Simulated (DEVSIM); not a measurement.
Device: Co/Ta2O5/p-In0.53Ga0.47As capacitor, at 300 K.

Layer 1 from the left is Ta2O5, thickness (nm) 5.20. Layer 2 from the left is In0.53Ga0.47As, thickness (nm) 340, Na (cm⁻³) 2.8e18.

Metal gate on the left, work function 5 eV. Fixed charge at the semiconductor interface 4.3e10 cm⁻² (in units of +e); interface traps 3.7e12 cm⁻² eV⁻¹, uniform in energy, neutral level at 0.3 of the gap above the valence band.

Constants are typed, rounded textbook-type inputs, not results; the design itself was drawn at random and stands for no fabricated device. Values at 300 K.

Ta2O5: gap (eV) 4.4, affinity (eV) 3.3, permittivity 24. In0.53Ga0.47As: gap (eV) 0.74, affinity (eV) 4.51, permittivity 13.9, Nc (cm⁻³) 2.1e17, Nv (cm⁻³) 7.7e18.

Simulated with DEVSIM: 1D Poisson equation in equilibrium, Boltzmann statistics, complete ionisation; no quantum confinement or tunnelling. Metal contacts follow the ideal Schottky-Mott rule: no Fermi-level pinning, no interface dipoles.

Q: What does the simulation give for the flat-band voltage, the minimum of the low-frequency capacitance?

A: flat-band voltage -0.25 V; minimum of the low-frequency capacitance 0.963 μF/cm².
